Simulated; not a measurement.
# Point defects in GaN

Base system: an 8-atom supercell of GaN in the wurtzite structure (space group P6_3mc, No. 186; a = 3.183 Å, c = 5.184 Å) at its relaxed geometry.

One neutral defect a cell, atoms relaxed at fixed cell. Defects are named by their starting site: the N put on a Ga site left it during relaxation and bonded to a host N atom at 1.11 Å, much like an N₂ molecule.

Calculations: r2SCAN, no SOC, earlier PAW set.

```tsv
case	largest displacement of a host atom from its site in the perfect cell	pressure
perfect supercell	–	0.0 GPa
Ga on a N site (antisite), symmetric start	0.52 Å	36.8 GPa
As on a N site, symmetric start	0.42 Å	41.0 GPa
N interstitial (started 1.95 Å from the nearest host atom), symmetric start	0.20 Å	18.3 GPa
N on a Ga site (antisite)	___	___
As on a Ga site, symmetric start	0.96 Å	7.9 GPa
```

### Question
Complete the table.

### Answer

- N on a Ga site (antisite), largest displacement of a host atom from its site in the perfect cell: 0.55 Å
- N on a Ga site (antisite), pressure: 10.7 GPa

Perfect GaN is non-magnetic; other spin states of the defect cells were not ruled out. The cell is small, so the values are those of an ordered compound at a high defect concentration; dilute-limit values will differ. The mesh was chosen for an insulator and is coarse for the gapless case. Defects with a symmetric start kept the site's symmetry and may sit on a saddle; the others started slightly shaken. Starting moments died away, wholly or in part, for Ga on a N site (antisite), As on a N site, N interstitial (started 1.95 Å from the nearest host atom) and N on a Ga site (antisite) and more; another magnetic solution may exist.
